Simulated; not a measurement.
ZrSe$_{2}$ (P-3m1), r2SCAN+D4 with spin-orbit coupling, rigid bands: N_c = 6.08e19 cm⁻³ at 300 K and an electron conductivity mass of 0.437 mₑ along x (a = (3.80, 0.00, 0.00) Å; b = (-1.90, 3.29, 0.00) Å; c = (0.00, 0.00, 6.27) Å).

Problem. For 1e16 electrons per cm³ at 300 K, place the Fermi level, estimate the Seebeck coefficient of a parabolic band with constant τ, and give mobility and conductivity for τ = 20 fs.

Solution. The level lies k_BT ln(N_c/n) = 0.225 eV below the conduction-band minimum. S ≈ −(k_B/e)[ln(N_c/n) + 5/2] = -966 μV/K, against -961 μV/K from the full bands (mean over directions). μ = eτ/m = 80.5 cm²/(V·s) and σ = neμ = 0.129 S/cm. τ is assumed, not computed.

Band transport and this doping are assumed; polarons and phonon drag are left out. Geometry: cell and atoms relaxed with r2SCAN+D4.

Formula and space group known from diffraction (Crystallography Open Database), not checked to be the room-temperature form: ZrSe2 (P-3m1).
